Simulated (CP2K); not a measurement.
A self-consistent single point of CdCl₂ (R-3m, 3 atoms in the cell) with CP2K

Method of the run: PBEsol, GPW, DZVP-MOLOPT-SR-GTH basis, GTH-PBE potentials (GTH_POTENTIALS) (CP2K).

The input file:

```
&GLOBAL
  PROJECT cdcl2
  RUN_TYPE ENERGY_FORCE
  PRINT_LEVEL MEDIUM
&END GLOBAL
&FORCE_EVAL
  METHOD Quickstep
  STRESS_TENSOR ANALYTICAL
  &DFT
    BASIS_SET_FILE_NAME BASIS_MOLOPT
    POTENTIAL_FILE_NAME GTH_POTENTIALS
    &QS
      METHOD GPW
      EPS_DEFAULT 1E-11
    &END QS
    &MGRID
      CUTOFF 500
      REL_CUTOFF 60
      NGRIDS 5
    &END MGRID
    &SCF
      SCF_GUESS ATOMIC
      EPS_SCF 1E-6
      MAX_SCF 100
      ADDED_MOS 5
      &DIAGONALIZATION
        ALGORITHM STANDARD
      &END DIAGONALIZATION
      &MIXING
        METHOD BROYDEN_MIXING
        ALPHA 0.2
        NBUFFER 10
        BETA 1
      &END MIXING
      &SMEAR ON
        METHOD MARZARI_VANDERBILT
        SIGMA [eV] 0.2
      &END SMEAR
    &END SCF
    &KPOINTS
      SCHEME MONKHORST-PACK 5 5 5
    &END KPOINTS
    &XC
      &XC_FUNCTIONAL
        &PBE
          PARAMETRIZATION PBESOL
        &END PBE
      &END XC_FUNCTIONAL
    &END XC
    &PRINT
      &MO
        EIGENVALUES T
        OCCUPATION_NUMBERS T
        NDIGITS 8
        FILENAME mo
        &EACH
          QS_SCF 0
        &END EACH
        ADD_LAST NUMERIC
      &END MO
      &MULLIKEN ON
      &END MULLIKEN
    &END PRINT
  &END DFT
  &SUBSYS
    &CELL
      ABC 6.18517100 6.18517051 6.18517104
      ALPHA_BETA_GAMMA 35.99644364 35.99644571 35.99643898
      PERIODIC XYZ
    &END CELL
    &COORD
      SCALED
      Cd       0.00000000     0.00000000     0.00000000
      Cl       0.25000000     0.25000000     0.25000000
      Cl       0.75000000     0.75000000     0.75000000
    &END COORD
    &KIND Cd
      BASIS_SET DZVP-MOLOPT-SR-GTH-q12
      POTENTIAL GTH-PBE-q12
    &END KIND
    &KIND Cl
      BASIS_SET DZVP-MOLOPT-SR-GTH-q7
      POTENTIAL GTH-PBE-q7
    &END KIND
  &END SUBSYS
  &PRINT
    &FORCES ON
    &END FORCES
    &STRESS_TENSOR ON
    &END STRESS_TENSOR
  &END PRINT
&END FORCE_EVAL
```

The program printed (abridged):

```
 GLOBAL| Method name                                                        CP2K
 GLOBAL| Project name                                                      cdcl2
 GLOBAL| Run type                                                   ENERGY_FORCE

 CELL| Volume [angstrom^3]:                                            73.107264
 CELL| Vector a [angstrom]:       6.185     0.000     0.000   |a| =     6.185171
 CELL| Vector b [angstrom]:       5.004     3.635     0.000   |b| =     6.185171
 CELL| Vector c [angstrom]:       5.004     1.626     3.251   |c| =     6.185171
 CELL| Angle (b,c), alpha [degree]:                                    35.996444
 CELL| Angle (a,c), beta  [degree]:                                    35.996446
 CELL| Angle (a,b), gamma [degree]:                                    35.996439
 CELL| Numerically orthorhombic:                                              NO
 CELL| Periodicity                                                           XYZ

 DFT| Spin restricted Kohn-Sham (RKS) calculation                            RKS
 DFT| Multiplicity                                                             1
 DFT| Number of spin states                                                    1
 DFT| Charge                                                                   0
 DFT| XC density smoothing                                                  NONE
 DFT| XC derivatives                                                          PW

 QS| Method:                                                                 GPW
 QS| Density plane wave grid type                        NON-SPHERICAL FULLSPACE
 QS| Number of grid levels:                                                    5
 QS| Density cutoff [a.u.]:                                                250.0
 QS| Multi grid cutoff [a.u.]: 1) grid level                               250.0
   [... lines left out ...]
 BRILLOUIN| Wavefunction type                                            COMPLEX
 BRILLOUIN| List of Kpoints [2 Pi/Bohr]                                       63
 BRILLOUIN| Number           Weight            X              Y              Z
 BRILLOUIN|     1           0.01600       -0.40000       -0.40000       -0.40000
 BRILLOUIN|     2           0.01600       -0.40000       -0.40000       -0.20000
 BRILLOUIN|     3           0.01600       -0.40000       -0.40000        0.00000
   [... 60 lines left out ...]
 *******************************************************************************

 Extrapolation method: initial_guess

 Re-scaling the density matrix to get the right number of electrons
                  # Electrons              Trace(P)               Scaling factor
                           26                26.000                        1.000

 Number of electrons:                                                         26
 Number of occupied orbitals:                                                 13
 Number of molecular orbitals:                                                18

 Number of orbital functions:                                                 51
 Number of independent orbital functions:                                     51
 SCF WAVEFUNCTION OPTIMIZATION

  Step     Update method      Time    Convergence         Total energy    Change
     1 NoMix/Diag. 0.20E+00      -     1.75262497       -76.0210487014 -7.60E+01
     2 Broy./Diag. 0.20E+00      -     0.02734925       -75.5905783095  4.30E-01
     3 Broy./Diag. 0.20E+00      -     0.12104060       -75.8837608027 -2.93E-01
     4 Broy./Diag. 0.20E+00      -     0.01424090       -76.0991971792 -2.15E-01
     5 Broy./Diag. 0.20E+00      -     0.01500845       -75.9938654449  1.05E-01
     6 Broy./Diag. 0.20E+00      -     0.00136249       -75.9636036796  3.03E-02
     7 Broy./Diag. 0.20E+00      -     0.00196549       -75.9508177712  1.28E-02
   [... 4 lines left out ...]
    12 Broy./Diag. 0.20E+00      -     0.00000885       -75.9530908466  1.73E-04
    13 Broy./Diag. 0.20E+00      -     0.00000442       -75.9530410816  4.98E-05
    14 Broy./Diag. 0.20E+00      -     0.00000351       -75.9530501652 -9.08E-06
    15 Broy./Diag. 0.20E+00      -     0.00000239       -75.9530647647 -1.46E-05
    16 Broy./Diag. 0.20E+00      -     0.00000099       -75.9530665817 -1.82E-06
  *** SCF run converged in    16 steps ***

  Electronic density on regular grids:        -25.9999999998        0.0000000002
  Core density on regular grids:               25.9999999997       -0.0000000003
  Total charge density on r-space grids:       -0.0000000001
  Total charge density g-space grids:          -0.0000000001

  Overlap energy of the core charge distribution:               0.00000000003756
  Self energy of the core charge distribution:               -141.28508107734723
  Core Hamiltonian energy:                                     39.62916990116613
  Hartree energy:                                              38.01105967454044
  Exchange-correlation energy:                                -12.30821508005708
  Smearing free energy correction:                              0.00000000000000
  Fermi energy:                                                 0.10643920623552

  Total energy:                                               -75.95306658166018

                     Mulliken Population Analysis

 #  Atom  Element  Kind  Atomic population                           Net charge
       1     Cd       1         11.506798                              0.493202
       2     Cl       2          7.246601                             -0.246601
       3     Cl       2          7.246601                             -0.246601
 # Total charge                             26.000000                 -0.000000

 ENERGY| Total FORCE_EVAL ( QS ) energy [hartree]            -75.953062323362289

 FORCES| Atomic forces [hartree/bohr]
 FORCES|   Atom     x               y               z               |f|
 FORCES|      1 -2.05325975E-09  4.63746449E-11 -1.45590182E-09   2.51747419E-09
 FORCES|      2 -8.79430763E-04 -2.85737772E-04 -1.76577417E-04   9.41394776E-04
 FORCES|      3  8.79432816E-04  2.85737727E-04  1.76578874E-04   9.41396954E-04
 FORCES| Sum     1.92659907E-13  1.56856933E-12  1.01008858E-12
 FORCES| Total atomic force                                       1.87558165E-12

 STRESS| Analytical stress tensor [bar]
 STRESS|                        x                   y                   z
 STRESS|      x        9.47505231078E+03  -1.24828016118E+03  -7.71489606393E+02
 STRESS|      y       -1.24828016118E+03   1.29120055980E+04  -2.50701904120E+02
 STRESS|      z       -7.71489606393E+02  -2.50701904120E+02   1.31625325841E+04
 STRESS| 1/3 Trace                                             1.18498634976E+04
```

The run converged in 16 iterations.

The starting cell comes from a database of published, mostly measured structures (it also holds non-ambient and calculated ones), without a prior relaxation at this level. Its lattice was rescaled by a random factor within 2.5 % of one. Values carry the incompleteness of an atom-centred basis. The potentials were made for another functional than the one used.

Cost on one core of a shared machine: roughly 40 s.
